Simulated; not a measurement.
Cell and atoms of molten carbon (C64): The frame is taken from the liquid, at a set temperature of 4500 K (mean kinetic temperature of the stretch 4921 K), run with the CHGNet potential and a short-range wall. The volume is set by the preparation, not predicted. It is a model cell: composition and starting density were chosen by hand, and all elements were melted together. Levels lie close to the Fermi energy in this frame, and no moments were tried. The stretch lasted under a few ps.

```yaml
crystal:
  lattice:
    - [8.79390, 0.00000, 0.00000]
    - [0.00000, 8.79390, 0.00000]
    - [0.00000, 0.00000, 8.79390]
  atoms:
    - { symbol: C, position: [0.62518, 0.15011, 0.88096] }
    - { symbol: C, position: [0.76528, 0.84237, 0.84558] }
    - { symbol: C, position: [0.97998, 0.21714, 0.29207] }
    - { symbol: C, position: [0.40699, 0.15004, 0.85702] }
    - { symbol: C, position: [0.58860, 0.42872, 0.70361] }
    - { symbol: C, position: [0.52036, 0.22338, 0.77130] }
    - { symbol: C, position: [0.86361, 0.75877, 0.72872] }
    - { symbol: C, position: [0.12735, 0.01345, 0.78955] }
    - { symbol: C, position: [0.99953, 0.04578, 0.44860] }
    - { symbol: C, position: [0.52219, 0.47230, 0.57418] }
    - { symbol: C, position: [0.36913, 0.97486, 0.09291] }
    - { symbol: C, position: [0.11771, 0.42609, 0.97176] }
    - { symbol: C, position: [0.33419, 0.53543, 0.73386] }
    - { symbol: C, position: [0.32896, 0.34981, 0.25901] }
    - { symbol: C, position: [0.96968, 0.39030, 0.03685] }
    - { symbol: C, position: [0.85859, 0.05886, 0.71094] }
    - { symbol: C, position: [0.57255, 0.43502, 0.42510] }
    - { symbol: C, position: [0.53166, 0.40991, 0.14172] }
    - { symbol: C, position: [0.62166, 0.38547, 0.97667] }
    - { symbol: C, position: [0.21140, 0.75865, 0.22012] }
    - { symbol: C, position: [0.38179, 0.69776, 0.46749] }
    - { symbol: C, position: [0.76030, 0.67348, 0.79331] }
    - { symbol: C, position: [0.42410, 0.77049, 0.61401] }
    - { symbol: C, position: [0.68375, 0.30894, 0.45184] }
    - { symbol: C, position: [0.41250, 0.39976, 0.73377] }
    - { symbol: C, position: [0.99966, 0.68501, 0.64731] }
    - { symbol: C, position: [0.38950, 0.98639, 0.92972] }
    - { symbol: C, position: [0.23963, 0.07476, 0.28849] }
    - { symbol: C, position: [0.36467, 0.87707, 0.69590] }
    - { symbol: C, position: [0.10177, 0.14110, 0.87858] }
    - { symbol: C, position: [0.19160, 0.60165, 0.29712] }
    - { symbol: C, position: [0.23277, 0.54146, 0.02620] }
    - { symbol: C, position: [0.58963, 0.75474, 0.25508] }
    - { symbol: C, position: [0.66814, 0.53294, 0.79625] }
    - { symbol: C, position: [0.10091, 0.71704, 0.54937] }
    - { symbol: C, position: [0.90150, 0.25901, 0.98166] }
    - { symbol: C, position: [0.55992, 0.13046, 0.29685] }
    - { symbol: C, position: [0.09984, 0.46001, 0.30708] }
    - { symbol: C, position: [0.99519, 0.35358, 0.21921] }
    - { symbol: C, position: [0.53302, 0.03413, 0.16912] }
    - { symbol: C, position: [0.23198, 0.51867, 0.86946] }
    - { symbol: C, position: [0.30694, 0.96165, 0.79692] }
    - { symbol: C, position: [0.28057, 0.90829, 0.22046] }
    - { symbol: C, position: [0.29714, 0.22989, 0.31001] }
    - { symbol: C, position: [0.05977, 0.74754, 0.16398] }
    - { symbol: C, position: [0.72475, 0.70004, 0.33805] }
    - { symbol: C, position: [0.42814, 0.46740, 0.25132] }
    - { symbol: C, position: [0.30799, 0.24243, 0.77108] }
    - { symbol: C, position: [0.45020, 0.61399, 0.31152] }
    - { symbol: C, position: [0.90072, 0.05254, 0.13015] }
    - { symbol: C, position: [0.84648, 0.89121, 0.11122] }
    - { symbol: C, position: [0.19626, 0.27327, 0.90631] }
    - { symbol: C, position: [0.71052, 0.99154, 0.81501] }
    - { symbol: C, position: [0.83598, 0.59056, 0.34659] }
    - { symbol: C, position: [0.97150, 0.94854, 0.75360] }
    - { symbol: C, position: [0.41573, 0.60389, 0.61380] }
    - { symbol: C, position: [0.95382, 0.49260, 0.35653] }
    - { symbol: C, position: [0.00019, 0.06862, 0.60385] }
    - { symbol: C, position: [0.69281, 0.23089, 0.28848] }
    - { symbol: C, position: [0.98932, 0.13745, 0.02825] }
    - { symbol: C, position: [0.21004, 0.70694, 0.42181] }
    - { symbol: C, position: [0.72025, 0.26760, 0.95640] }
    - { symbol: C, position: [0.08028, 0.10711, 0.29936] }
    - { symbol: C, position: [0.65444, 0.91117, 0.14618] }
```

The numbers are results of PBE, scalar-relativistic without spin-orbit coupling (plane waves to 420 eV, PAW), not measurements. Sampling: one k-point at (1/4, 1/4, 1/4); Fermi-Dirac width 0.1 eV; no spin polarisation. One k-point is coarse where levels lie close to the Fermi energy, as here: forces can move by some tenths of an eV/Å on a denser mesh.

What static pressure (without the ions' kinetic part) does the frame have on this sampling and cutoff?

-58.9 kbar

List the forces that the calculation returns.


| atom | Fx | Fy | Fz |
|---|---|---|---|
| C1 | 5.69 | 0.33 | -0.82 |
| C2 | -2.45 | -0.73 | -0.43 |
| C3 | -1.71 | -0.34 | -0.39 |
| C4 | 1.44 | -3.73 | -1.37 |
| C5 | 1.94 | 0.13 | 4.05 |
| C6 | 4.77 | -2.28 | 1.59 |
| C7 | 4.47 | -2.09 | -1.01 |
| C8 | -0.12 | -1.55 | 0.39 |
| C9 | 1.28 | 1.70 | -0.40 |
| C10 | -1.29 | 2.30 | -4.64 |
| C11 | 2.86 | 0.12 | 0.19 |
| C12 | 2.75 | -2.22 | -0.26 |
| C13 | -3.78 | -2.20 | 2.98 |
| C14 | 0.57 | 5.05 | -0.90 |
| C15 | 2.06 | 0.85 | 2.15 |
| C16 | 1.60 | -2.67 | 1.46 |
| C17 | 1.75 | -2.08 | 3.76 |
| C18 | 4.68 | -1.50 | -6.33 |
| C19 | -3.32 | 5.37 | 6.09 |
| C20 | -3.85 | 1.47 | 0.40 |
| C21 | -2.55 | -1.55 | -2.06 |
| C22 | -4.84 | -2.12 | 2.05 |
| C23 | 1.64 | 0.40 | -2.10 |
| C24 | -1.47 | 1.72 | -5.73 |
| C25 | -0.89 | -3.64 | -0.45 |
| C26 | -0.41 | 2.88 | -0.55 |
| C27 | -0.38 | 4.08 | 2.46 |
| C28 | -1.04 | -0.05 | -0.44 |
| C29 | 1.58 | -2.56 | -2.63 |
| C30 | -0.28 | 1.75 | 5.60 |
| C31 | -0.39 | 1.06 | -0.12 |
| C32 | -0.45 | -0.95 | -3.46 |
| C33 | 3.60 | -1.57 | 0.59 |
| C34 | 0.45 | -1.17 | 2.23 |
| C35 | 0.55 | -0.38 | -1.62 |
| C36 | -6.96 | 1.08 | -0.78 |
| C37 | 2.94 | 0.44 | -4.65 |
| C38 | -1.14 | 2.06 | -0.80 |
| C39 | 0.89 | 5.01 | -1.25 |
| C40 | -0.34 | -1.13 | 0.91 |
| C41 | 1.10 | 4.31 | 0.85 |
| C42 | -6.27 | -1.18 | 0.49 |
| C43 | 2.41 | 3.15 | -1.98 |
| C44 | -0.53 | -10.68 | 0.68 |
| C45 | 0.82 | -0.72 | -0.34 |
| C46 | 0.73 | -2.99 | -2.56 |
| C47 | 3.55 | 0.12 | -1.47 |
| C48 | -1.93 | 5.24 | 3.45 |
| C49 | 1.84 | 5.80 | 2.21 |
| C50 | 0.23 | -3.75 | -2.17 |
| C51 | -3.09 | 5.01 | 1.83 |
| C52 | -2.20 | 0.08 | -3.14 |
| C53 | 1.41 | 2.70 | -1.19 |
| C54 | -1.96 | 2.79 | 0.37 |
| C55 | 2.14 | 2.80 | -1.99 |
| C56 | -1.33 | 1.71 | -0.29 |
| C57 | -2.34 | 0.62 | -0.57 |
| C58 | -3.32 | -0.44 | -1.41 |
| C59 | -3.48 | -0.79 | 4.44 |
| C60 | -0.79 | -2.14 | -3.39 |
| C61 | -0.38 | -0.97 | 4.73 |
| C62 | 2.94 | -4.29 | -0.38 |
| C63 | 0.70 | -4.39 | 5.74 |
| C64 | -0.12 | -3.25 | 2.37 |
(forces in eV/Å)
